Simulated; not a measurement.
Consider TiS$_{2}$ in the CdI2 type structure (space group P-3m1, No. 164; a = 3.297 Å, c = 5.337 Å; layered, stacked along the Cartesian z axis; relaxed with 0.1 eV smearing). Axes: x lies along a and z along c of the hexagonal cell.

The values are results of DFT with PBEsol-D3(BJ), PAW potentials and a 420 eV plane-wave cutoff, no spin-orbit coupling, not measurements.

Before the change:

```
Quantity                         Value
-----------------------------  -------
Shortest interatomic distance  2.384 Å
```

Perturbation: the cell is stretched by 3.84 % along z with no lateral relaxation, atoms relaxed at fixed cell.

Task: How does this affect the shortest interatomic distance?

Result: The shortest interatomic distance increases by 0.006 Å (2.384 Å → 2.390 Å).

Task: What does the calculation give for the largest internal atomic displacement after the change?

Result: The largest internal atomic displacement is 0.045 Å.

Only the stretched cell carries an imposed strain; the starting cell is fully relaxed. No phonon test of stability was made. The final runs are not spin-polarised.
